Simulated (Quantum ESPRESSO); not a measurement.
Quantum ESPRESSO 7.5 runs on several systems. Levels: (1) DFT, PBE, plane waves, SSSP 1.1.2 efficiency PBE; (2) DFT, PBE, plane waves, PseudoDojo 0.5 standard norm-conserving PBE (local tails restored to the Coulomb form). Common settings: task = scf, occupations = smearing, tprnfor = true, tstress = false, diagonalization = david (default), mixing_mode = plain (default), mixing_beta = 0.7 (default), mixing_ndim = 8 (default).

One run each, counts alone.

```csv
no.,system,kind,level,k_points,ecutwfc,ecutrho,smearing,k-points computed,bands,electrons,layout,SCF iterations
1,"diamond-structure Si with 2 P on Si sites (Si14P2), unrelaxed at the host's lattice constant, 16 atoms","compound, bulk",(1),2×2×2,45 Ry,360 Ry,gaussian,6,40,66,8 ranks,12
2,"Al(100) slab of 7 layers, 1x1 (Al7), unrelaxed, 7 atoms","metal, slab or sheet",(1),12×12×1,45 Ry,360 Ry,mv,28,15,21,8 ranks,15
3,"bcc Ta, atoms displaced (Ta6), 6 atoms","metal, bulk",(1),5×5×2,45 Ry,360 Ry,mv,26,47,78,8 ranks,15
4,"rock-salt TiC (Ti8C8), 16 atoms","compound, bulk",(2),3×3×3,84 Ry,336 Ry,mv,4,77,128,8 ranks,20
5,"Pt(111) slab of 8 layers, 1x1 (Pt8), unrelaxed, 8 atoms","metal, slab or sheet",(1),6×6×1,45 Ry,360 Ry,mv,7,77,128,8 ranks,19
6,"fcc Al with 2 Cu on Al sites, atoms displaced (Al6Cu2), unrelaxed at the host's lattice constant, 8 atoms","metal, bulk",(2),3×3×3,92 Ry,368 Ry,mv,14,34,56,8 ranks,17
```

Changes, each made alone in every run:
A. diagonalization: david (default) → rmm-davidson; diago_rmm_conv: false (default) → true
B. diagonalization: david (default) → cg

**Question.** For which of these systems does each change cut the SCF iterations by over a quarter (and by three or more), and for which does it raise them so?

**Answer.** 
- A helps for no system and costs for 2, 4, 5, 6; within the bar: 1, 3. Ratios by kind (compound, bulk: 0.92 to 1.4; metal, slab or sheet: 1.4 to 1.7; metal, bulk: 1.1 to 1.6).
- B helps for no system and costs for 2, 6; within the bar: 1, 3, 4, 5. Ratios by kind (compound, bulk: 0.92 to 1.1; metal, slab or sheet: 1.1 to 2.0; metal, bulk: 1.1 to 1.6).

| no. | before | A (ratio) | B (ratio) |
|---|---|---|---|
| 1 | 12 | 11 (0.92) | 11 (0.92) |
| 2 | 15 | 21 (1.4) | 30 (2.0) |
| 3 | 15 | 17 (1.1) | 17 (1.1) |
| 4 | 20 | 27 (1.4) | 21 (1.1) |
| 5 | 19 | 32 (1.7) | 21 (1.1) |
| 6 | 17 | 27 (1.6) | 27 (1.6) |

Pairs with a ratio agree in their result (bars such as 1.0 meV/atom in energy, 10 meV/Å in forces (largest component)). An iteration's cost differs between solvers, so these counts don't give the time.
